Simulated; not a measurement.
Response to strain in HfN

The reference is HfN in the rock salt structure (space group Fm-3m, No. 225; a = 4.548 Å; relaxed with 0.1 eV smearing). Axes: x, y, z lie along the cube axes.

Strains are applied to the cell and any free atomic positions relax.

Computed with Kohn–Sham DFT with the PBE functional, run with PAW and 420 eV plane waves, no SOC.

Candidates:
(a) tensor shear ε_xy = +1.14 %
(b) tensor shear ε_xy = +1.43 %
(c) tensor shear ε_xy = +1.71 %
(d) tensor shear ε_xy = +0.86 %

Notes on the quantities. energy relative to the base: free energy F.

Task: Order them by energy relative to the base, lowest first.

Result: (d) tensor shear ε_xy = +0.86 % (+1.3 meV/atom), (a) tensor shear ε_xy = +1.14 % (+2.3 meV/atom), (b) tensor shear ε_xy = +1.43 % (+3.5 meV/atom), (c) tensor shear ε_xy = +1.71 % (+5.1 meV/atom)

No phonon test of stability was made. All final runs are without spin polarisation. An odd electron count without spin: HfN.
